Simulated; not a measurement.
Consider this model of amorphous W30N20.

```
CELL_PARAMETERS angstrom
      8.25447     0.00012    -0.45048
      0.00012     8.77691    -0.04213
     -0.45048    -0.04213     8.70023
ATOMIC_POSITIONS crystal
  W  0.31677 0.96735 0.71021
  W  0.94579 0.58460 0.35703
  W  0.24054 0.05885 0.00498
  W  0.92384 0.57554 0.69236
  W  0.59937 0.04296 0.05897
  W  0.24762 0.62382 0.57593
  W  0.35821 0.87286 0.28878
  W  0.74612 0.35183 0.52469
  W  0.95300 0.55793 0.02250
  W  0.48733 0.52801 0.41292
  W  0.79242 0.31214 0.22188
  W  0.94982 0.08359 0.70745
  W  0.79447 0.04134 0.36400
  W  0.73138 0.34526 0.81746
  W  0.02652 0.82194 0.18705
  W  0.43732 0.78233 0.98835
  W  0.19086 0.30926 0.22908
  W  0.06852 0.29245 0.50991
  W  0.68901 0.79691 0.51112
  W  0.56197 0.62414 0.74375
  W  0.93620 0.10214 0.03792
  W  0.50496 0.21348 0.32831
  W  0.61838 0.08789 0.63860
  W  0.04068 0.85940 0.52391
  W  0.76417 0.83217 0.89222
  W  0.09330 0.32924 0.86230
  W  0.09553 0.80949 0.85869
  W  0.40790 0.30990 0.68184
  W  0.66779 0.73438 0.19919
  W  0.44595 0.46556 0.10069
  N  0.14473 0.07353 0.56465
  N  0.98663 0.17513 0.27542
  N  0.31018 0.18894 0.83876
  N  0.56494 0.26681 0.10723
  N  0.53079 0.99104 0.43572
  N  0.57417 0.86276 0.70280
  N  0.74747 0.57495 0.48219
  N  0.89062 0.81716 0.68967
  N  0.76754 0.53471 0.16531
  N  0.20324 0.46503 0.05270
  N  0.22649 0.81945 0.07697
  N  0.32217 0.72278 0.77633
  N  0.80205 0.92141 0.13242
  N  0.29743 0.09518 0.23591
  N  0.17237 0.72007 0.36652
  N  0.15140 0.44943 0.67792
  N  0.73787 0.08556 0.86793
  N  0.51520 0.43807 0.86481
  N  0.32687 0.33726 0.43957
  N  0.90067 0.32840 0.00108
```

Level of theory: PBE, scalar-relativistic without spin-orbit coupling (plane waves to 420 eV, PAW). Neutral PBE cell, which sets geometry, pressure and energy: sampling: a 2×2×2 Γ-centred mesh; Fermi-Dirac width 0.1 eV; no spin polarisation. The usual formal charges leave 120 electrons over, so the level spacing at the Fermi energy parts defect or band states and needn't be the band gap.

The cell was made by melting and quenching with the CHGNet potential and then relaxed with DFT. N atoms were pushed apart under 1.9 Å during the dynamics, to hinder bonds among them. The hot cell started wider than the set density and was brought back towards it in steps. It is the lowest in DFT energy of 2 quenches. It is a model cell: composition and starting density were chosen by hand, and all elements were melted together. No dispersion term was used. Its density started from a set value of 17.31 and ended at 15.31 g/cm³. The simulated quench (nominally 300 K/ps over its main leg) is rapid and tends to freeze in more defects than a deposited or slowly cooled glass has. Values belong to this one cell and scatter from quench to quench. Volume and shape were free in the relaxation.

Question: Give the pressure, the energy against reference phases and the spacing of the highest filled and lowest empty levels.

Answer: 
```yaml
Pressure on a 2×2×2 Γ-centred mesh: 0.35 GPa
Largest force and stress component on that mesh (the relaxation ran on one k-point at (1/4, 1/4, 1/4)): 0.48 eV/Å and 0.5 GPa
Energy relative to W2N3 (Cm) + bcc W (lowest mix at this level among the phases computed, not always the ambient ones): 0.388 eV/atom
Level spacing at the Fermi energy on a 2×2×2 Γ-centred mesh (PBE): within the smearing (under twice its width)
```

Cut-offs for bonds: W-W 3.04 Å, W-N 2.54 Å, N-N 1.70 Å. Two cations that share two anions don't count as bonded, nor two that share one unless they lie closer than W-W 2.95 Å.
